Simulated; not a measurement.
Worked example: zone-centre phonon calculation of BaGaSi (P-6m2, 3 atoms in the cell).

Computed with LDA (PW92), PAW files made with PBE (plane waves).

```
CELL_PARAMETERS angstrom
      4.28357     0.00000     0.00000
     -2.14178     3.70968     0.00000
      0.00000     0.00000     5.23811
ATOMIC_POSITIONS crystal
  Ba 0.00000 0.00000 0.00000
  Ga 0.33333 0.66667 0.50000
  Si 0.66667 0.33333 0.50000
```

Reference input (self-consistent single point, DFT, PBEsol, plane waves, PAW files made with PBE): kpoints.mp_grid.grid = 7 7 5; hamiltonian.xc = pbesol; hamiltonian.pseudopotentials = {kind: paw} (the program's default PAW files); scf.occupations.method = fermi_dirac; scf.occupations.width = 0.1 eV. This run's input differs from it in these lines:

Input:
```diff
@@ -12,3 +12,3 @@
 hamiltonian:
-  xc: pbesol
+  xc: lda
   pseudopotentials: { paw: { folder: ./paw }, kind: paw }
@@ -16,6 +16,4 @@
   occupations: { method: fermi_dirac, width: 0.1 }
-output:
-  forces: true
-  eigenvalues: true
-  stress: true
+phonons:
+  method: dfpt
```

Output (repeated stretches shortened):

```
SCF iter   1: F=—  HF=-10097.547268 eV  |F-HF|=—  |Δ(HF+E_count)|=         —  Δρ=3.77e-2  dr2=2.13e0  ethr=3.10e-3  ⟨swp⟩=8.9  Hψ=5952  notcnv=0
all-band conjugate gradients solve this SCF's bands
preconditioner: auto → Kerker (q_TF=auto, 2.262 Å⁻¹)
SCF iter   2: F=—  HF=-10097.010187 eV  |F-HF|=—  |Δ(HF+E_count)|=   5.37e-1  Δρ=1.81e-2  dr2=5.40e-1  ethr=3.10e-3  ⟨swp⟩=3.0  Hψ=2172  notcnv=0
   [... lines left out ...]
SCF iter   9: F=—  HF=-10096.821056 eV  |F-HF|=—  |Δ(HF+E_count)|=   5.58e-7  Δρ=3.59e-6  dr2=2.05e-8  ethr=9.79e-10  ⟨swp⟩=2.7  Hψ=1537  notcnv=0
SCF iter  10: F=—  HF=-10096.821056 eV  |F-HF|=—  |Δ(HF+E_count)|=   4.11e-9  Δρ=8.67e-7  dr2=9.52e-10  ethr=7.59e-11  ⟨swp⟩=2.6  Hψ=1495  notcnv=0
SCF iter  11: F=—  HF=-10096.821056 eV  |F-HF|=—  |Δ(HF+E_count)|=  6.37e-11  Δρ=1.86e-7  dr2=4.79e-11  ethr=3.52e-12  ⟨swp⟩=2.3  Hψ=1302  notcnv=0
SCF iter  12: F=-10096.821056 eV  HF=-10096.821056 eV  |F-HF|=5.46e-12  |Δ(HF+E_count)|=  1.82e-12  Δρ=3.95e-8  dr2=1.62e-12  ethr=1.00e-12  ⟨swp⟩=6.4  Hψ=3899  notcnv=0
SCF 1 converged in 12 iterations: F = -10096.821056 eV  dr2 = 1.62e-12
DFPT response loops at Γ: preconditioner auto → Kerker (q_TF=auto, 2.262 Å⁻¹) (partly filled bands, converged f_vac=0.000) …
Free energy (F): -10096.821056 eV
Internal energy: -10096.769736 eV  (E = F + TS)
E sigma→0 (E₀):  -10096.795396 eV
Entropy (-TS):   -0.051320 eV (-17.107 meV/atom)
Fermi energy:    8.014306 eV
--- Phonons (Γ-DFPT): 6 representative perturbations + reference, on 48 of 245 k-points (Σ response iterations 18) ---
  k mesh reduced under 4 symmetry operations, with k and −k counted as one. Each operation leaves every solved displacement unchanged or reverses it
  ASR residual: 3.523e-5 → 0.000e0 eV/Å²; symmetrization residual: 2.443e-6 eV/Å²
  ASR residual per site (eV/Å²): 2.93e-5 3.52e-5 1.29e-5
  Γ frequencies (cm⁻¹): 0.00 0.00 0.00 30.88 95.86 95.86 116.84 317.34 317.34
  non-analytic LO–TO correction: not included (Born effective charges unavailable; polar crystals: no LO–TO splitting at Γ)
```

The run converged in 12 iterations. 

Summary of the result:
| Item | Value |
|---|---|
| Free energy E − TS (on the zero of these files) | -10096.8211 eV |
| Fermi level (on the code's own zero) | 8.01 eV |
| Zone-centre frequencies (cm⁻¹; negative means imaginary) | 0, 0, 0, 31, 96, 96, 117, 317, 317 |

The starting cell comes from a database of computed structures (which also holds hypothetical and non-ambient phases and stackings), without a prior relaxation at this level. Its lattice was rescaled by a random factor within 2.5 % of one.
